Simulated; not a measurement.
Subject: the formation energy of the neutral N_C in SiC (4H, P6₃mc). Reaction: 100 SiC (4H) + 1/2 N2 (gas) → cell A + C (graphite).

Cell A: a supercell of 200 sites of SiC (4H, P6₃mc) with N on a C site (4 Si at 1.90–1.91 Å); an odd number of electrons; spin state with PBE: no moments, k-point mesh 2×2×2. The odd electron is shared equally between the two spins, whereas an isolated neutral N donor has one unpaired electron (spin 1/2), so the values are for this unpolarised state.
```yaml
crystal:
  lattice:
    - [15.36130, 0.00000, 0.00000]
    - [-7.68065, 13.30327, 0.00000]
    - [0.00000, 0.00000, 10.05768]
  atoms:
    - { symbol: Si, position: [0.13333, 0.06667, 0.93788] }
    - { symbol: Si, position: [0.06672, 0.13328, 0.43823] }
    - { symbol: Si, position: [0.99995, 0.00008, 0.68767] }
    - { symbol: Si, position: [0.00009, 0.00000, 0.18774] }
    - { symbol: C, position: [0.13334, 0.06666, 0.74962] }
    - { symbol: C, position: [0.06668, 0.13332, 0.24979] }
    - { symbol: C, position: [0.99961, 0.99966, 0.50055] }
    - { symbol: C, position: [0.99993, 0.99996, 0.00063] }
    - { symbol: Si, position: [0.13331, 0.26664, 0.93797] }
    - { symbol: Si, position: [0.06662, 0.33331, 0.43817] }
    - { symbol: Si, position: [0.99999, 0.20001, 0.68769] }
    - { symbol: Si, position: [0.00001, 0.19999, 0.18777] }
    - { symbol: C, position: [0.13334, 0.26670, 0.74974] }
    - { symbol: C, position: [0.06679, 0.33339, 0.24976] }
    - { symbol: C, position: [0.00002, 0.19998, 0.50068] }
    - { symbol: C, position: [0.00001, 0.19999, 0.00067] }
    - { symbol: Si, position: [0.13331, 0.46667, 0.93797] }
    - { symbol: Si, position: [0.06672, 0.53344, 0.43823] }
    - { symbol: Si, position: [0.99999, 0.39998, 0.68769] }
    - { symbol: Si, position: [0.00001, 0.40001, 0.18777] }
    - { symbol: C, position: [0.13334, 0.46663, 0.74974] }
    - { symbol: C, position: [0.06668, 0.53335, 0.24979] }
    - { symbol: C, position: [0.00002, 0.40004, 0.50068] }
    - { symbol: C, position: [0.00001, 0.40002, 0.00067] }
    - { symbol: Si, position: [0.13333, 0.66665, 0.93788] }
    - { symbol: Si, position: [0.06671, 0.73333, 0.43796] }
    - { symbol: Si, position: [0.99995, 0.59988, 0.68767] }
    - { symbol: Si, position: [0.00009, 0.60009, 0.18774] }
    - { symbol: C, position: [0.13334, 0.66668, 0.74962] }
    - { symbol: C, position: [0.06670, 0.73339, 0.24967] }
    - { symbol: C, position: [0.99961, 0.59995, 0.50055] }
    - { symbol: C, position: [0.99993, 0.59998, 0.00063] }
    - { symbol: Si, position: [0.13334, 0.86667, 0.93785] }
    - { symbol: Si, position: [0.06671, 0.93338, 0.43796] }
    - { symbol: Si, position: [0.99965, 0.79982, 0.68759] }
    - { symbol: Si, position: [0.00013, 0.80006, 0.18774] }
    - { symbol: C, position: [0.13318, 0.86659, 0.74951] }
    - { symbol: C, position: [0.06670, 0.93331, 0.24967] }
    - { symbol: C, position: [0.99995, 0.79997, 0.50062] }
    - { symbol: C, position: [0.99991, 0.79995, 0.00059] }
    - { symbol: Si, position: [0.33333, 0.06666, 0.93785] }
    - { symbol: Si, position: [0.26662, 0.13329, 0.43796] }
    - { symbol: Si, position: [0.20003, 0.99997, 0.68761] }
    - { symbol: Si, position: [0.20004, 0.99996, 0.18769] }
    - { symbol: C, position: [0.33341, 0.06682, 0.74951] }
    - { symbol: C, position: [0.26669, 0.13330, 0.24967] }
    - { symbol: C, position: [0.19996, 0.00004, 0.50056] }
    - { symbol: C, position: [0.20000, 0.00000, 0.00057] }
    - { symbol: Si, position: [0.33332, 0.26666, 0.93802] }
    - { symbol: Si, position: [0.26714, 0.33409, 0.43775] }
    - { symbol: Si, position: [0.19992, 0.20005, 0.68767] }
    - { symbol: Si, position: [0.20000, 0.19991, 0.18774] }
    - { symbol: C, position: [0.33328, 0.26673, 0.74975] }
    - { symbol: C, position: [0.26688, 0.33341, 0.24968] }
    - { symbol: C, position: [0.20034, 0.20039, 0.50055] }
    - { symbol: C, position: [0.20004, 0.20007, 0.00063] }
    - { symbol: Si, position: [0.33328, 0.46664, 0.93793] }
    - { symbol: Si, position: [0.26714, 0.53305, 0.43775] }
    - { symbol: Si, position: [0.19992, 0.39996, 0.68781] }
    - { symbol: Si, position: [0.20012, 0.40006, 0.18768] }
    - { symbol: C, position: [0.33351, 0.46675, 0.74950] }
    - { symbol: C, position: [0.26688, 0.53347, 0.24968] }
    - { symbol: C, position: [0.20017, 0.40009, 0.50073] }
    - { symbol: C, position: [0.20008, 0.40004, 0.00064] }
    - { symbol: Si, position: [0.33332, 0.66666, 0.93802] }
    - { symbol: Si, position: [0.26662, 0.73333, 0.43796] }
    - { symbol: Si, position: [0.19992, 0.59988, 0.68767] }
    - { symbol: Si, position: [0.20000, 0.60009, 0.18774] }
    - { symbol: C, position: [0.33328, 0.66656, 0.74975] }
    - { symbol: C, position: [0.26669, 0.73339, 0.24967] }
    - { symbol: C, position: [0.20034, 0.59995, 0.50055] }
    - { symbol: C, position: [0.20004, 0.59998, 0.00063] }
    - { symbol: Si, position: [0.33333, 0.86667, 0.93785] }
    - { symbol: Si, position: [0.26667, 0.93333, 0.43819] }
    - { symbol: Si, position: [0.20003, 0.80007, 0.68761] }
    - { symbol: Si, position: [0.20004, 0.80008, 0.18769] }
    - { symbol: C, position: [0.33341, 0.86659, 0.74951] }
    - { symbol: C, position: [0.26667, 0.93333, 0.24983] }
    - { symbol: C, position: [0.19996, 0.79991, 0.50056] }
    - { symbol: C, position: [0.20000, 0.80000, 0.00057] }
    - { symbol: Si, position: [0.53335, 0.06667, 0.93788] }
    - { symbol: Si, position: [0.46667, 0.13329, 0.43796] }
    - { symbol: Si, position: [0.39993, 0.99997, 0.68761] }
    - { symbol: Si, position: [0.39992, 0.99996, 0.18769] }
    - { symbol: C, position: [0.53332, 0.06666, 0.74962] }
    - { symbol: C, position: [0.46661, 0.13330, 0.24967] }
    - { symbol: C, position: [0.40009, 0.00004, 0.50056] }
    - { symbol: C, position: [0.40000, 0.00000, 0.00057] }
    - { symbol: Si, position: [0.53334, 0.26666, 0.93802] }
    - { symbol: Si, position: [0.46657, 0.33314, 0.43869] }
    - { symbol: Si, position: [0.40018, 0.20035, 0.68759] }
    - { symbol: Si, position: [0.39994, 0.19987, 0.18774] }
    - { symbol: C, position: [0.53344, 0.26673, 0.74975] }
    - { symbol: C, position: [0.46665, 0.33330, 0.25015] }
    - { symbol: C, position: [0.40003, 0.20005, 0.50062] }
    - { symbol: C, position: [0.40005, 0.20009, 0.00059] }
    - { symbol: Si, position: [0.53339, 0.46678, 0.93752] }
    - { symbol: Si, position: [0.46446, 0.53223, 0.43700] }
    - { symbol: Si, position: [0.39992, 0.39967, 0.68765] }
    - { symbol: Si, position: [0.40002, 0.39983, 0.18778] }
    - { symbol: C, position: [0.53356, 0.46712, 0.74829] }
    - { symbol: C, position: [0.46738, 0.53369, 0.25070] }
    - { symbol: C, position: [0.40118, 0.40100, 0.50081] }
    - { symbol: C, position: [0.40031, 0.40030, 0.00054] }
    - { symbol: Si, position: [0.53339, 0.66661, 0.93752] }
    - { symbol: Si, position: [0.46657, 0.73343, 0.43869] }
    - { symbol: Si, position: [0.39992, 0.60025, 0.68765] }
    - { symbol: Si, position: [0.40002, 0.60019, 0.18778] }
    - { symbol: C, position: [0.53356, 0.66644, 0.74829] }
    - { symbol: C, position: [0.46665, 0.73335, 0.25015] }
    - { symbol: C, position: [0.40118, 0.60018, 0.50081] }
    - { symbol: C, position: [0.40031, 0.60001, 0.00054] }
    - { symbol: Si, position: [0.53334, 0.86668, 0.93802] }
    - { symbol: Si, position: [0.46667, 0.93338, 0.43796] }
    - { symbol: Si, position: [0.40018, 0.79982, 0.68759] }
    - { symbol: Si, position: [0.39994, 0.80006, 0.18774] }
    - { symbol: C, position: [0.53344, 0.86672, 0.74975] }
    - { symbol: C, position: [0.46661, 0.93331, 0.24967] }
    - { symbol: C, position: [0.40003, 0.79997, 0.50062] }
    - { symbol: C, position: [0.40005, 0.79995, 0.00059] }
    - { symbol: Si, position: [0.73333, 0.06669, 0.93797] }
    - { symbol: Si, position: [0.66656, 0.13328, 0.43823] }
    - { symbol: Si, position: [0.60012, 0.00008, 0.68767] }
    - { symbol: Si, position: [0.59991, 0.00000, 0.18774] }
    - { symbol: C, position: [0.73337, 0.06666, 0.74974] }
    - { symbol: C, position: [0.66665, 0.13332, 0.24979] }
    - { symbol: C, position: [0.60005, 0.99966, 0.50055] }
    - { symbol: C, position: [0.60002, 0.99996, 0.00063] }
    - { symbol: Si, position: [0.73333, 0.26664, 0.93797] }
    - { symbol: Si, position: [0.66695, 0.33409, 0.43775] }
    - { symbol: Si, position: [0.60012, 0.20005, 0.68767] }
    - { symbol: Si, position: [0.59991, 0.19991, 0.18774] }
    - { symbol: C, position: [0.73337, 0.26670, 0.74974] }
    - { symbol: C, position: [0.66653, 0.33341, 0.24968] }
    - { symbol: C, position: [0.60005, 0.20039, 0.50055] }
    - { symbol: C, position: [0.60002, 0.20007, 0.00063] }
    - { symbol: Si, position: [0.73336, 0.46664, 0.93793] }
    - { symbol: Si, position: [0.66777, 0.53223, 0.43700] }
    - { symbol: Si, position: [0.59975, 0.39967, 0.68765] }
    - { symbol: Si, position: [0.59981, 0.39983, 0.18778] }
    - { symbol: C, position: [0.73325, 0.46675, 0.74950] }
    - { symbol: C, position: [0.66631, 0.53369, 0.25070] }
    - { symbol: C, position: [0.59982, 0.40100, 0.50081] }
    - { symbol: C, position: [0.59999, 0.40030, 0.00054] }
    - { symbol: Si, position: [0.73322, 0.66661, 0.93752] }
    - { symbol: Si, position: [0.66777, 0.73554, 0.43700] }
    - { symbol: Si, position: [0.60000, 0.60000, 0.69043] }
    - { symbol: Si, position: [0.60000, 0.60000, 0.18685] }
    - { symbol: C, position: [0.73288, 0.66644, 0.74829] }
    - { symbol: C, position: [0.66631, 0.73262, 0.25070] }
    - { symbol: N, position: [0.60000, 0.60000, 0.50109] }
    - { symbol: C, position: [0.60000, 0.60000, 0.00007] }
    - { symbol: Si, position: [0.73336, 0.86672, 0.93793] }
    - { symbol: Si, position: [0.66695, 0.93286, 0.43775] }
    - { symbol: Si, position: [0.59975, 0.80008, 0.68765] }
    - { symbol: Si, position: [0.59981, 0.79998, 0.18778] }
    - { symbol: C, position: [0.73325, 0.86649, 0.74950] }
    - { symbol: C, position: [0.66653, 0.93312, 0.24968] }
    - { symbol: C, position: [0.59982, 0.79882, 0.50081] }
    - { symbol: C, position: [0.59999, 0.79969, 0.00054] }
    - { symbol: Si, position: [0.93336, 0.06669, 0.93797] }
    - { symbol: Si, position: [0.86669, 0.13338, 0.43817] }
    - { symbol: Si, position: [0.80004, 0.00008, 0.68781] }
    - { symbol: Si, position: [0.79994, 0.99988, 0.18768] }
    - { symbol: C, position: [0.93330, 0.06666, 0.74974] }
    - { symbol: C, position: [0.86661, 0.13321, 0.24976] }
    - { symbol: C, position: [0.79991, 0.99983, 0.50073] }
    - { symbol: C, position: [0.79996, 0.99992, 0.00064] }
    - { symbol: Si, position: [0.93333, 0.26667, 0.93806] }
    - { symbol: Si, position: [0.86669, 0.33331, 0.43817] }
    - { symbol: Si, position: [0.80002, 0.20001, 0.68769] }
    - { symbol: Si, position: [0.79999, 0.19999, 0.18777] }
    - { symbol: C, position: [0.93333, 0.26667, 0.74983] }
    - { symbol: C, position: [0.86661, 0.33339, 0.24976] }
    - { symbol: C, position: [0.79996, 0.19998, 0.50068] }
    - { symbol: C, position: [0.79998, 0.19999, 0.00067] }
    - { symbol: Si, position: [0.93336, 0.46667, 0.93797] }
    - { symbol: Si, position: [0.86591, 0.53305, 0.43775] }
    - { symbol: Si, position: [0.80004, 0.39996, 0.68781] }
    - { symbol: Si, position: [0.79994, 0.40006, 0.18768] }
    - { symbol: C, position: [0.93330, 0.46663, 0.74974] }
    - { symbol: C, position: [0.86659, 0.53347, 0.24968] }
    - { symbol: C, position: [0.79991, 0.40009, 0.50073] }
    - { symbol: C, position: [0.79996, 0.40004, 0.00064] }
    - { symbol: Si, position: [0.93334, 0.66666, 0.93802] }
    - { symbol: Si, position: [0.86686, 0.73343, 0.43869] }
    - { symbol: Si, position: [0.80033, 0.60025, 0.68765] }
    - { symbol: Si, position: [0.80017, 0.60019, 0.18778] }
    - { symbol: C, position: [0.93327, 0.66656, 0.74975] }
    - { symbol: C, position: [0.86670, 0.73335, 0.25015] }
    - { symbol: C, position: [0.79900, 0.60018, 0.50081] }
    - { symbol: C, position: [0.79970, 0.60001, 0.00054] }
    - { symbol: Si, position: [0.93334, 0.86668, 0.93802] }
    - { symbol: Si, position: [0.86591, 0.93286, 0.43775] }
    - { symbol: Si, position: [0.80033, 0.80008, 0.68765] }
    - { symbol: Si, position: [0.80017, 0.79998, 0.18778] }
    - { symbol: C, position: [0.93327, 0.86672, 0.74975] }
    - { symbol: C, position: [0.86659, 0.93312, 0.24968] }
    - { symbol: C, position: [0.79900, 0.79882, 0.50081] }
    - { symbol: C, position: [0.79970, 0.79969, 0.00054] }
```

Reference: C (graphite, P6₃/mmc), 4 atoms in the cell, k-point mesh 18×18×6 on the run's own vectors. Conventional cell: a = b = 2.465 Å, c = 6.742 Å, α = β = 90.00°, γ = 120.00°.

Reference: SiC (4H, P6₃mc), 200 atoms in the cell, the relaxed perfect crystal repeated, atoms not moved again, k-point mesh 2×2×2 on the run's own vectors.

Reference: an isolated N2 molecule (singlet) in a box of 11 × 11 × 13 Å.

Computed with an electronic-structure code (plane waves, PAW), the program's default PAW set, cutoff 420 eV, 500 eV for r2SCAN. The structures are at rest with PBE+D3(BJ), within the held lattices; other levels are single points on them. Neutral cells; Fermi-Dirac smearing of at most 0.05 eV in the solids, energies taken to zero width. The lattices are those relaxed with PBE+D3(BJ), so at other levels the solids can be strained, which adds to the spread. Larger cells are relaxed from a start prepared with the learned potential CHGNet, on a coarser mesh till forces fall under 0.03 eV/Å, which some starts already meet. A dispersion term (D3(BJ), or D4 for r2SCAN) was computed beside these levels and is taken off wherever the name lacks it. No zero-point or thermal terms. Cells are local rest points, mostly with their start's symmetry. Values are for these cell sizes. Mesh and cell size may move defect energies by 0.1 eV or more. The value holds for the reservoirs listed; other chemical potentials shift it. Cell A has symmetry P3m1 within 0.02 Å and got no random move, so less symmetric positions, which may lie lower, weren't tried.

What value does r2SCAN+D4 give?

0.05 eV, for 100 SiC (4H) + 1/2 N2 (gas) → cell A + C (graphite).

What do the other levels give, and how wide is the spread?


```json
[
 {"Level": "PBE", "value (eV)": "0.00", "less r2SCAN+D4": "-0.05"},
 {"Level": "r2SCAN", "value (eV)": "0.13", "less r2SCAN+D4": "0.08"}
]
```

The levels shown span 0.13 eV, from PBE (0.00) to r2SCAN (0.13).

The program is a code for electronic structure.
